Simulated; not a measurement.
## Sn, response to strain

Base system: Sn in the diamond structure (space group Fd-3m, No. 227; a = 6.6558 Å; relaxed with 0.1 eV smearing). Axes: x, y, z lie along the cube axes.

Strains are applied to the cell and any free atomic positions relax; under biaxial strain the out-of-plane vector relaxes too.

Level of theory: plane-wave PAW DFT at the PBE level (unnamed code 420 eV), no SOC, earlier PAW set.

Notes on the quantities. in-plane stress: mean in-plane stress (compression positive).

```json
[
 {"case": "base", "in-plane stress": "–", "shortest interatomic distance": "2.882 Å"},
 {"case": "biaxial strain −2.60 %, plane normal [001], relaxed out of plane", "in-plane stress": "+1.6 GPa", "shortest interatomic distance": "2.857 Å"},
 {"case": "biaxial strain −1.84 %, plane normal [001], relaxed out of plane", "in-plane stress": "+1.1 GPa", "shortest interatomic distance": "2.864 Å"},
 {"case": "biaxial strain −0.73 %, plane normal [001], relaxed out of plane", "in-plane stress": "+0.4 GPa", "shortest interatomic distance": "?"},
 {"case": "biaxial strain −4.41 %, plane normal [110], relaxed out of plane", "in-plane stress": "?", "shortest interatomic distance": "2.813 Å"},
 {"case": "biaxial strain −2.05 %, plane normal [110], relaxed out of plane", "in-plane stress": "+1.6 GPa", "shortest interatomic distance": "2.846 Å"},
 {"case": "biaxial strain +0.20 %, plane normal [110], relaxed out of plane", "in-plane stress": "-0.1 GPa", "shortest interatomic distance": "2.884 Å"},
 {"case": "biaxial strain +1.04 %, plane normal [110], relaxed out of plane", "in-plane stress": "?", "shortest interatomic distance": "2.891 Å"},
 {"case": "isotropic strain −5.14 %", "in-plane stress": "–", "shortest interatomic distance": "2.734 Å"},
 {"case": "uniaxial strain ε_zz = −4.59 %", "in-plane stress": "–", "shortest interatomic distance": "2.839 Å"}
]
```

**Question.** Fill in the withheld entries from the trend.

**Answer.** 
- biaxial strain −0.73 %, plane normal [001], relaxed out of plane, shortest interatomic distance: 2.875 Å
- biaxial strain −4.41 %, plane normal [110], relaxed out of plane, in-plane stress: +3.4 GPa
- biaxial strain +1.04 %, plane normal [110], relaxed out of plane, in-plane stress: -0.7 GPa

A biaxial case was relaxed in a doubled cell and then solved in the primitive one. No phonon test of stability was made.
